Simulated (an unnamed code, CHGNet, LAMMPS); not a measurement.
**Lattice parameter a of spinel MgAl2O4: levels of theory against measurement**

Reference value: 8.074 Å (measured, 0 K, fit to 77–300 K taken to 0 K; as tabulated in Grimes and Al-Ajaj (1992), doi:10.1088/0953-8984/4/30/004).

```json
[
 {"level (code)": "ionic model matsui1994 (rigid ions, LAMMPS)", "value (Å)": "8.017", "difference (%)": "-0.71"},
 {"level (code)": "CHGNet-r²SCAN", "value (Å)": "8.079", "difference (%)": "+0.06"},
 {"level (code)": "LDA (unnamed code)", "value (Å)": "8.023", "difference (%)": "-0.63"},
 {"level (code)": "PBE (unnamed code)", "value (Å)": "8.169", "difference (%)": "+1.18"},
 {"level (code)": "rVV10 (unnamed code)", "value (Å)": "8.175", "difference (%)": "+1.25"},
 {"level (code)": "r²SCAN (unnamed code)", "value (Å)": "8.084", "difference (%)": "+0.12"},
 {"level (code)": "HSE06 (unnamed code)", "value (Å)": "8.077", "difference (%)": "+0.04"}
]
```

Once the reference is moved by up to 0.33 % (a margin picked here for doubts on the reference and the settings, and for temperature and zero-point motion) and values within 0.10 % count as equal, the nearest can be HSE06 (+0.04 %), CHGNet-r²SCAN (+0.06 %), r²SCAN (+0.12 %), LDA (-0.63 %) or ionic model matsui1994 (-0.71 %). Within 2 %: ionic model matsui1994, CHGNet-r²SCAN, LDA, PBE, rVV10, r²SCAN, HSE06.

The measured value isn't corrected to a static lattice, so vibrations enter the comparison. A static lattice is as a rule a little smaller than the measured one.  Cutoffs and k meshes differ between the levels. The unnamed code's density-functional and Hartree–Fock values are scalar-relativistic unless marked +SOC, with PAW data made under PBE.

Empirical potentials (ionic model matsui1994) are fitted to chosen data: where that held the value shown, agreement is built in, and what lay outside the fit can be far off. Machine-learned potentials (CHGNet-r²SCAN) are trained on DFT data: a solid inside that data is no test of them.

Differences are worked out from the printed values.

The unnamed code is a first-principles code.
